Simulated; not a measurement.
# Thickness series in SnSe

Consider SnSe in the GeS type structure (space group Pnma, No. 62; layered, stacked along the Cartesian x axis).

```cif
data_Se4Sn4
_chemical_formula_sum 'Sn4 Se4'
_space_group_name_H-M_alt 'Pnma'
_space_group_IT_number 62
_space_group_name_Hall '-P 2ac 2n'
_cell_length_a 11.49228
_cell_length_b 4.16900
_cell_length_c 4.38457
_cell_angle_alpha 90.000
_cell_angle_beta 90.000
_cell_angle_gamma 90.000
loop_
_atom_site_label
_atom_site_type_symbol
_atom_site_symmetry_multiplicity
_atom_site_Wyckoff_symbol
_atom_site_fract_x
_atom_site_fract_y
_atom_site_fract_z
_atom_site_occupancy
Sn1 Sn 4 c 0.11791 0.25000 0.09481 1
Se1 Se 4 c 0.35700 0.25000 0.02238 1
```

Free-standing slabs (2 atom(s) a layer) normal to the stacking axis with 15 Å of vacuum; in-plane cell relaxed.

All numbers come from DFT with PBE-D3(BJ), PAW potentials and a 420 eV plane-wave cutoff, no spin-orbit coupling, earlier PAW set.

Candidates:
(a) 3 layers
(b) 1 layer
(c) 2 layers

Notes on the quantities. excess energy per area of both faces: slab less bulk energy over the cell's area: twice a surface energy.

Problem. Order them by excess energy per area of both faces, lowest first.

Solution. (c) 2 layers (0.55 J/m²), (a) 3 layers (0.85 J/m²), (b) 1 layer (1.05 J/m²)

The excess energy carries the mismatch between the slab's and the bulk's meshes. Stability against distortions was not tested. The program warned that a D3 coordination switch lies within reach, so dispersion energies are less smooth here.
